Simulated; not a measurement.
Here is the system:

```
CELL_PARAMETERS angstrom
      3.38179     0.00000     0.00000
      0.00000     3.38179     0.00000
      0.00000     0.00000    10.04563
ATOMIC_POSITIONS crystal
  Ta 0.50000 0.00000 0.76273
  Ta 0.00000 0.50000 0.23727
  Ta 0.00000 0.50000 0.92441
  Ta 0.50000 0.00000 0.07559
  Se 0.00000 0.50000 0.64244
  Se 0.50000 0.00000 0.35756
```

No spin polarisation.

Computed with plane-wave PAW DFT at the r2SCAN+rVV10 level (unnamed code 500 eV), no spin-orbit coupling. Settings: 14×14×5 k-points, 0.05 eV Fermi–Dirac smearing.

**Question.** Predict the pressure and band gap.

**Answer.** The pressure (mean of the normal stresses, compression positive) is -1.4 GPa and the band gap is zero.

With Ta present, leaving out spin-orbit coupling can change the band edges. The cells carry an imposed strain or load. Stability against distortions was not tested. All final runs are without spin polarisation. The cell was made from Ta$_{2}$Se (space group P4/nmm, No. 129; layered, stacked along the Cartesian z axis) by this change: isotropic strain +0.45 %. Ta2Se is a metal: its bands overlap, and the density of states at the Fermi level is well above zero.
